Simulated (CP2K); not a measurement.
A self-consistent single point of BAs (Imm2, 2 atoms in the cell) with CP2K.

Method of the run: PBE, GPW, DZVP-MOLOPT-SR-GTH basis, GTH-PBE potentials (GTH_POTENTIALS) (CP2K).

The change in words: 1 x 1 x 1 supercell, one B atom moved by 0.02 angstrom along a cubic axis of the zinc-blende crystal, which isn't the Cartesian z of this cell. Reference geometry:
```
CELL_PARAMETERS angstrom
      3.36983     0.00000     0.00000
      1.68491     2.91836     0.00000
      1.68491     0.97279     2.75145
ATOMIC_POSITIONS crystal
  B  0.00000 0.00000 0.00000
  As 0.25000 0.25000 0.25000
```

Reference input (self-consistent single point, DFT PBE, GPW, DZVP-MOLOPT-SR-GTH basis, GTH-PBE potentials (GTH_POTENTIALS)): CUTOFF = 400 Ry; REL_CUTOFF = 50 Ry; SMEAR/METHOD = FERMI_DIRAC; ELECTRONIC_TEMPERATURE = 232.09 K; KPOINTS/SCHEME = MONKHORST-PACK 4 4 4; GAMMA_CENTERED = T; XC_FUNCTIONAL = PBE; B/BASIS_SET = DZVP-MOLOPT-SR-GTH-q3; B/POTENTIAL = GTH-PBE-q3; As/BASIS_SET = DZVP-MOLOPT-SR-GTH-q5; As/POTENTIAL = GTH-PBE-q5; METHOD = GPW. This run's input differs from it in these lines:

```diff
@@ -70,3 +70,3 @@
     &COORD
-      B        0.00000000     0.00000000     0.00000000
+      B        0.01414318     0.00816557    -0.01154786
       As       1.68491525     0.97278625     0.68786375
```

Output (repeated stretches shortened):

```
 SCF WAVEFUNCTION OPTIMIZATION

  Step     Update method      Time    Convergence         Total energy    Change
     1 NoMix/Diag. 0.30E+00      -     1.13722478        -9.3291481457 -9.33E+00
     2 Broy./Diag. 0.30E+00      -     0.08167730        -8.9003730726  4.29E-01
     3 Broy./Diag. 0.30E+00      -     0.20350325        -8.9983631242 -9.80E-02
     4 Broy./Diag. 0.30E+00      -     0.01713526        -9.0723007823 -7.39E-02
     5 Broy./Diag. 0.30E+00      -     0.00845626        -9.1007048704 -2.84E-02
     6 Broy./Diag. 0.30E+00      -     0.00396824        -9.1312337123 -3.05E-02
   [... 3 lines left out ...]
    10 Broy./Diag. 0.30E+00      -     0.00002247        -9.1360247875 -1.53E-04
    11 Broy./Diag. 0.30E+00      -     0.00000625        -9.1360330719 -8.28E-06
    12 Broy./Diag. 0.30E+00      -     0.00000132        -9.1360357967 -2.72E-06
    13 Broy./Diag. 0.30E+00      -     0.00000059        -9.1360390288 -3.23E-06
  *** SCF run converged in    13 steps ***

  Overlap energy of the core charge distribution:               0.00000008205561
  Self energy of the core charge distribution:                -19.62168858820840
  Core Hamiltonian energy:                                      5.14042053331927
  Hartree energy:                                               8.05385000036185
  Exchange-correlation energy:                                 -2.70862105633901
  Electronic entropic energy:                                  -0.00000000000001
  Fermi energy:                                                 0.28205275119624

  Total energy:                                                -9.13603902881069
  Total energy (extrapolated to T->0):                         -9.13603902881069

   [... lines left out ...]

 STRESS| Analytical stress tensor [bar]
 STRESS|                        x                   y                   z
 STRESS|      x        5.40952131723E+04   5.17883387218E+03   3.88965459896E+03
 STRESS|      y        5.17883387218E+03   4.81157156577E+04   2.24572832573E+03
 STRESS|      z        3.88965459896E+03   2.24572832573E+03   6.02612560932E+04
 STRESS| 1/3 Trace                                             5.41573949744E+04
```

The run converged in 13 iterations. Against the reference run the free energy goes up by 1.8 meV/atom, the pressure stays near 5.42 GPa while the zz stress (positive for compression) goes from 5.39 to 6.03 GPa, the largest force goes from 0.000 to 0.360 eV/Å and the gap on the mesh goes from 1.454 to 1.277 eV.

The starting cell has typed, rounded lattice constants, without a prior relaxation at this level. Its lattice was rescaled by up to half a per cent. For this run, on top of that: 1 x 1 x 1 supercell, one B atom moved by 0.02 angstrom along a cubic axis. Values carry the incompleteness of an atom-centred basis. With a pressure of about 5 GPa the cell is away from its equilibrium volume at this level.
